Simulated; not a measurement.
Base system: AlP in the zinc blende structure (space group F-43m, No. 216; a = 5.508 Å).

Now apply this change: the cell is scaled by 0.9589 in all directions; the atoms relax in the strained cell.

Levels (PAW): PBE (420 eV, spin-orbit coupling left out); r2SCAN (500 eV, no spin-orbit coupling); HSE06 (420 eV, without spin-orbit coupling); PBE+SOC (420 eV, spin-orbit coupling included).

One geometry, relaxed with PBE, under each level:

Notes on the quantities. hole mass: degenerate bands, along [100].

The valence-band top lists the three highest levels at Γ (Kramers pairs under SOC), from the VBM.

| level | band gap | lowest conduction level above the VBM at special points | valence-band top at Γ | electron mass | hole mass | pressure |
|---|---|---|---|---|---|---|
| PBE | 1.37 eV | X 1.37 eV; K 2.33 eV; U 2.33 eV; L 3.19 eV | 0.00, 0.00, 0.00 eV | 0.72 mₑ along k, 0.23 mₑ across (at X) | 0.24, 0.52, 0.52 mₑ (at Γ) | 13.48 GPa |
| r2SCAN | 1.70 eV | X 1.70 eV; K 2.70 eV; U 2.70 eV; L 3.72 eV | – | 0.69 mₑ along k, 0.23 mₑ across (at X) | 0.25, 0.51, 0.51 mₑ (at Γ) | 12.42 GPa |
| HSE06 | 2.05 eV | X 2.05 eV; K 3.09 eV; U 3.09 eV; Γ 5.17 eV | – | – | – | – |
| PBE+SOC | 1.34 eV | X 1.34 eV; K 2.31 eV; U 2.31 eV; L 3.17 eV | 0.00, 0.00, -0.06 eV | 0.72 mₑ along k, 0.23 mₑ across (at X) | 0.29, 0.52 mₑ (at Γ) | 13.48 GPa |

Single points use the geometry relaxed with PBE. Their cutoffs differ, which shifts pressures a little. HSE06 gaps are upper bounds (no full band path); the level at L was not recorded under HSE06, so its row lists Γ instead, which doesn't mean that Γ lies below L. Differences between runs with and without spin-orbit coupling are approximate. Effective masses come from finite differences of ±0.01 Å⁻¹. Along k means along the line from Γ to the band edge. No phonon test of stability was made.
